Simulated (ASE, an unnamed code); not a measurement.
One thermal frame of CoSi2 (fluorite type), cell Co32Si64, started from the crystal [in the CHGNet run: it stayed crystalline; mean temperature 1226 K (target 1200 K); density 4.73 g/cm³, volume +5 % from the start crystal's], 1200 K, computed in the unnamed code (plane waves, PAW) at several levels on the same positions and k-sampling (one point, (1/4, 1/4, 1/4)); no spin polarisation or spin-orbit coupling.

The frame comes from MD with CHGNet (ASE). The base level is PBE (cutoff 420 eV), whose static pressure on this k-sampling is 1.5 GPa. On the run's last frame a denser k-mesh moved the forces by 0.038 eV/Å rms, the static pressure by 0.03 GPa and the free energy by 3 meV/atom, which is about how far such values are converged. CHGNet's forces on these frames are only 0.67 times the DFT ones, so the atoms are displaced more than DFT's own dynamics would at this temperature. That check is the base level's. Differences between levels on one k-sampling err less than the absolute values. Cutoffs of the other levels: 500 eV for r2SCAN, the files' default (420 eV for most) otherwise. Volume per atom 13.47 Å³.

| level | static pressure less the base's (GPa) | rms force change from the base (eV/Å) | cost |
|---|---|---|---|
| PBE | 0 | 0 | (base) |
| r2SCAN | [?] | [?] | very roughly 6 core-minutes |
| PBEsol | [?] | [?] | about 80 core-seconds (a rough figure) |
| LDA | [?] | 0.12 | very roughly 80 core-seconds |

Q: Fill in the missing entries.

A: 
- r2SCAN, static pressure less the base's (GPa): -4.3
- r2SCAN, rms force change from the base (eV/Å): 0.07
- PBEsol, static pressure less the base's (GPa): -4.6
- PBEsol, rms force change from the base (eV/Å): 0.05
- LDA, static pressure less the base's (GPa): -8.1

The unnamed code is a first-principles code.
